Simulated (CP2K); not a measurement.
**Relaxation of the atoms of CdI2 (P-3m1, 9 atoms in the cell) at several settings**

```
CdI2
1.0
    4.37533     0.00000     0.00000
   -2.18767     3.78915     0.00000
    0.00000     0.00000    22.28816
Cd I
3 6
Direct
  0.66667   0.33333   0.33312
  0.33333   0.66667   0.66688
  0.00000   0.00000   0.00000
  0.33333   0.66667   0.07887
  0.66667   0.33333   0.92113
  0.33333   0.66667   0.41170
  0.66667   0.33333   0.58830
  0.00000   0.00000   0.25440
  0.00000   0.00000   0.74560
```

Base: PBE, GPW, DZVP-MOLOPT-SR-GTH basis, GTH-PBE potentials (GTH_POTENTIALS) in CP2K. Its settings: CUTOFF = 500 Ry; REL_CUTOFF = 50 Ry; KPOINTS/SCHEME = MONKHORST-PACK 5 5 1; XC_FUNCTIONAL = PBE; Cd/BASIS_SET = DZVP-MOLOPT-SR-GTH-q12; Cd/POTENTIAL = GTH-PBE-q12; I/BASIS_SET = DZVP-MOLOPT-SR-GTH-q7; I/POTENTIAL = GTH-PBE-q7; METHOD = GPW; EPS_DEFAULT = 1e-10; NGRIDS = 5; SCF_GUESS = ATOMIC; EPS_SCF = 1e-06; MAX_SCF = 100; ADDED_MOS = 13; MIXING/METHOD = BROYDEN_MIXING; MIXING/ALPHA = 0.2; MIXING/NBUFFER = 12. Starting volume 41.06 Å³ per atom.

Each line gives the change from the base single point and the result. The cell was held fixed. MAX_FORCE and RMS_FORCE are in hartree/bohr, unlike the resulting forces. CP2K also requires the last atomic steps to be small, so a looser force threshold need not end a relaxation sooner:

- atoms moved at random; EPS_SCF: 1e-06 → 1e-07; EXTRAPOLATION: default → USE_GUESS; MAX_FORCE: default → 9.7e-05; RMS_FORCE: default → 6.5e-05: pressure -0.07 GPa; largest force (vector length) 0.004 eV/Å; relaxation steps 10; free energy against the base single point -1.8 meV/atom.
- atoms moved at random; EPS_SCF: 1e-06 → 1e-07; EXTRAPOLATION: default → USE_GUESS; MAX_FORCE: default → 0.0019; RMS_FORCE: default → 0.0013: pressure -0.07 GPa; largest force (vector length) 0.004 eV/Å; relaxation steps 10; free energy against the base single point -1.8 meV/atom.
- EPS_SCF: 1e-06 → 1e-07; EXTRAPOLATION: default → USE_GUESS; MAX_FORCE: default → 0.00039; RMS_FORCE: default → 0.00026: pressure -0.07 GPa; relaxation steps 5; free energy against the base single point -1.8 meV/atom.

The starting cell comes from a database of computed structures (which also holds hypothetical and non-ambient phases and stackings), without a prior relaxation at this level. Its lattice was rescaled by a random factor within 2.5 % of one. Values carry the incompleteness of an atom-centred basis.
